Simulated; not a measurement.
A set of cells, compared by their work function (top / bottom face where they differ).

Cell A: a stack of composition Fe3Pt16O3 built on Pt (fcc, Fm-3m) (111), with 16 atoms on that crystal's sites, 22 atoms, hexagonal cell of 5.62 Å (27.3 Å²), symmetry P3, 9.8 Å thick under 16 Å of vacuum, in-plane vectors held at the crystal's, which may strain the added film; planes from bottom to top: Pt4 × 4 | Fe3O3; spin state with PBE: moments up on 1 and down on 2 atoms, net moment 4.5 μB a cell, k-point mesh 10×10×1.
```
CELL_PARAMETERS angstrom
      5.61701     0.00000     0.00000
      2.80850     4.86447     0.00000
      0.00000     0.00000    26.09708
ATOMIC_POSITIONS crystal
  Pt 0.00000 0.00000 0.30824
  Pt 0.49994 0.99998 0.30847
  Pt 0.99998 0.50007 0.30847
  Pt 0.50007 0.49994 0.30847
  Pt 0.16630 0.16692 0.39679
  Pt 0.66679 0.16630 0.39679
  Pt 0.16692 0.66679 0.39679
  Pt 0.66667 0.66667 0.39683
  Pt 0.83382 0.33375 0.48438
  Pt 0.33333 0.33333 0.48488
  Pt 0.83243 0.83382 0.48438
  Pt 0.33375 0.83243 0.48438
  Pt 0.00000 0.00000 0.57379
  Pt 0.49488 0.00069 0.57453
  Pt 0.00069 0.50443 0.57453
  Pt 0.50443 0.49488 0.57453
  Fe 0.00000 0.00000 0.67038
  Fe 0.33333 0.33333 0.65892
  Fe 0.66667 0.66667 0.65832
  O  0.99998 0.32922 0.68320
  O  0.32922 0.67080 0.68320
  O  0.67080 0.99998 0.68320
```
Directions of the spins with PBE, in the order of the atoms (0 for none): 0 0 0 0 0 0 0 0 0 0 0 0 0 0 0 0 + - - 0 0 0.

Cell B: a stack of composition Fe3Pt16O6 built on Pt (fcc, Fm-3m) (111), with 16 atoms on that crystal's sites, 25 atoms, hexagonal cell of 5.62 Å (27.3 Å²), symmetry P3, 10.9 Å thick under 16 Å of vacuum, in-plane vectors held at the crystal's, which may strain the added film; planes from bottom to top: Pt4 × 4 | O3 | Fe2 | FeO3; spin state with PBE: moments up on 1 and down on 2 atoms, net moment 3.0 μB a cell, k-point mesh 10×10×1.
```xyz
25
Lattice="5.6170 0.0000 0.0000 2.8085 4.8645 0.0000 0.0000 0.0000 26.5496" Properties=species:S:1:pos:R:3 pbc="T T T"
Pt     0.0000     0.0000     7.8987
Pt     2.8064    -0.0043     7.9085
Pt     1.4016     2.4362     7.9085
Pt     4.2175     2.4326     7.9085
Pt     1.4045     0.8108    10.2158
Pt     4.2126     0.8110    10.2158
Pt     2.8084     3.2427    10.2158
Pt     5.6170     3.2430    10.2335
Pt     5.6382     1.6349    12.4947
Pt     2.8085     1.6215    12.5156
Pt     6.9991     4.0653    12.4947
Pt     4.2138     4.0287    12.4947
Pt     0.0000     0.0000    14.6905
Pt     2.7438     0.0024    14.8239
Pt     1.4387     2.4871    14.8239
Pt     4.2431     2.3750    14.8239
O      2.4302    -0.0077    16.7955
O      4.4086     2.1085    16.7955
O      1.5867     2.7637    16.7955
Fe     0.0000     0.0000    18.7518
Fe     2.8085     1.6215    17.9400
Fe     5.6170     3.2430    17.8764
O      0.9242     1.5756    18.8072
O      3.7110     3.2763    18.8072
O      3.7904     0.0125    18.8072
```
Directions of the spins with PBE, in the order of the atoms (0 for none): 0 0 0 0 0 0 0 0 0 0 0 0 0 0 0 0 0 0 0 + - - 0 0 0.

Computed with an electronic-structure code (plane waves, PAW), its PAW set soft_1, cutoff 420 eV. The structures are at rest with PBE, within the held lattices. Neutral cells; Fermi-Dirac smearing of at most 0.10 eV in the solids, energies taken to zero width. Larger cells are relaxed from a start prepared with the learned potential CHGNet till forces fall under 0.03 eV/Å, which some starts already meet. No structure search was made; lower ones may exist. Spin-orbit coupling is left out. The d electrons get no Hubbard U. Spin states are those reached from the starting moments, not proven ground states. No correction for cell size. A dispersion term ran beside these levels; it doesn't touch the electrons. Vacuum level less Fermi level; the slabs are metallic.

Give the work function (top / bottom face where they differ) (eV) at the level PBE, cell by cell.


```json
[
 {"system": "A", "PBE": "5.25 / 5.68"},
 {"system": "B", "PBE": "5.52 / 5.70"}
]
```

With PBE the top face's value of B exceeds that of A by 0.27 eV.

The program is a quantum-chemistry and plane-wave code.
